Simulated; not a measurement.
**(ZnS)2/(ZnTe)2 zinc blende (001) superlattice on ZnTe**

A (001) superlattice of 2 double layers of ZnS and 2 of ZnTe (both in the zinc blende type), in-plane lattice that of ZnTe; the cell holds Zn4S2Te2.

All values below come from PBE (plane waves to 420 eV, PAW). Spin–orbit coupling is left out; with elements this heavy it can move edges by tenths of an eV. Its k-point mesh 6×6×2, Fermi–Dirac width 0.01 eV.

The period comes out as 10.71 Å and the in-plane lattice vector comes out as 4.370 Å. The strain of bulk ZnS held on this lattice, in plane and along the normal is +13.53 %, then -17.06 % and the PBE gap of the superlattice over the mesh and listed points off it comes out as 1.04 eV.

```yaml
crystal:
  lattice:
    - [4.36992, 0.00000, 0.00000]
    - [0.00000, 4.36992, 0.00000]
    - [0.00000, 0.00000, 10.70830]
  atoms:
    - { symbol: Zn, position: [0.00000, 0.00000, 0.00831] }
    - { symbol: S, position: [0.50000, 0.00000, 0.11708] }
    - { symbol: Zn, position: [0.50000, 0.50000, 0.22210] }
    - { symbol: S, position: [0.00000, 0.50000, 0.32712] }
    - { symbol: Zn, position: [0.00000, 0.00000, 0.43589] }
    - { symbol: Te, position: [0.50000, 0.00000, 0.57874] }
    - { symbol: Zn, position: [0.50000, 0.50000, 0.72210] }
    - { symbol: Te, position: [0.00000, 0.50000, 0.86545] }
```
